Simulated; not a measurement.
Abridged output:

```
Pseudopotential: Mo, paw, valence charge 14
Pseudopotential: S, paw, valence charge 6
Pseudopotential: Se, paw, valence charge 16
Crystal: 12 atoms, lattice volume = 222.383 Å³
Basis set: ecut = 420 eV, 4397 PW (Γ), exchange–correlation on 80×48×180 points (8 copies of the dense FFT grid, shifted against one another)
Bands: 84, of which v1, the nominal top of the filled ones, is band 72 counted from 1 (71 counted from 0)
Symmetry: 2 space group operations
k-points: 60 of 180 (time reversal used)
Functional: x = pbe(κ = 0.804, μ = 0.2195149727645171), c = pbe(β = 0.06672455060314922)
SCF iter   1: F=—  HF=-45326.440978 eV  |F-HF|=—  |Δ(HF+E_count)|=         —  Δρ=5.07e-2  dr2=1.06e1  ethr=3.10e-3  ⟨swp⟩=7.0  Hψ=19490  notcnv=0
SCF iter   2: F=—  HF=-45324.333719 eV  |F-HF|=—  |Δ(HF+E_count)|=    2.11e0  Δρ=2.87e-2  dr2=3.46e0  ethr=3.10e-3  ⟨swp⟩=2.2  Hψ=7872  notcnv=0  defer=123
SCF 1 converged in 12 iterations: F = -45323.401549 eV  dr2 = 5.83e-10
SCF converged after 12 iterations
Free energy (F): -45323.401549 eV
Internal energy: -45323.401531 eV  (E = F + TS)
E sigma→0 (E₀):  -45323.401540 eV
Entropy (-TS):   -0.000018 eV (-0.001 meV/atom)
Fermi energy:    12.346830 eV
  E_disp       = -5.498430  (pairwise vdW)
--- Forces (eV/Å), atoms counted from 1 ---
  atom   1  Mo    -0.00185182    -0.00000000    -0.00076566
  atom   2  Mo    -0.00214679    -0.00000000    -0.00042333
  atom   3  Mo     0.00094545     0.00000000    -0.00008453
  atom   4  Mo     0.00094866     0.00000000    -0.00011557
  atom   5  S      0.00045466     0.00000000     0.00096630
  atom   6  S      0.00062534     0.00000000     0.00123961
  atom   7  Se     0.00088990    -0.00000000     0.00205526
  atom   8  S      0.00104844    -0.00000000     0.00106335
  atom   9  Se     0.00040732    -0.00000000    -0.00073928
  atom  10  Se     0.00105736    -0.00000000    -0.00044487
  atom  11  Se    -0.00115266     0.00000000    -0.00192303
  atom  12  S     -0.00122576     0.00000000    -0.00082977
--- Stress (GPa, compression-positive) ---
       -0.017162      -0.000000      -0.002683
       -0.000000      -0.001733       0.000000
       -0.002683       0.000000      -0.008938
  P = ⅓ Tr σ = -0.0093 GPa (-0.093 kbar)
```

### Question
What was computed, and what are the main results?

### Answer
MoSeS, 12 atoms in the cell, with PBE-D3(BJ) (plane waves to 420 eV, PAW, no spin-orbit coupling), earlier PAW set. The last SCF converged to F = -45323.401549 eV, or -3776.9501 eV per atom, at a pressure of -0.01 GPa. The total energy compares only with runs of the same code, potentials and settings.

Each cell is one ordered arrangement of few atoms, which overstates ordering effects compared with a random alloy. Stability against distortions was not tested. The cell was made from MoSe2 by this change: x(S) = 0.5, 12 atoms, Pm.
